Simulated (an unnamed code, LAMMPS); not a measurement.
**Si well of 20 atomic layers along [001] in random Si0.5Ge0.5, nominally 5 % Ge through the well**

Cell 16.85 × 16.85 × 60.72 Å, Si544Ge248, 792 atoms. Prepared with Tersoff's 1989 multicomponent potential (SiCGe.tersoff) in LAMMPS: minimisation of the atomic positions in a fixed cell, which is left under tension (pressure -3.7 GPa). 

That structure was relaxed on in the same fixed cell with PBE, support functions at accuracy medium on the grid of 370 eV (unnamed code). Basis: localised support functions (accuracy medium) on a full density matrix. k-points: zone centre alone; occupations: Fermi-Dirac, 0.010 eV; spin polarisation not allowed. Scalar-relativistic, no spin-orbit coupling.

Question: What does DFT change in the classical structure?

Answer: The energy falls by 0.4 meV an atom over 3 steps; atoms move by 0.013 Å root mean square, 0.04 Å at most.
```
quantity                   classical minimum  after DFT steps
-------------------------  -----------------  ---------------
4-fold atoms (%)                       100.0            100.0
spread of bond angles (°)                1.2              1.4
```
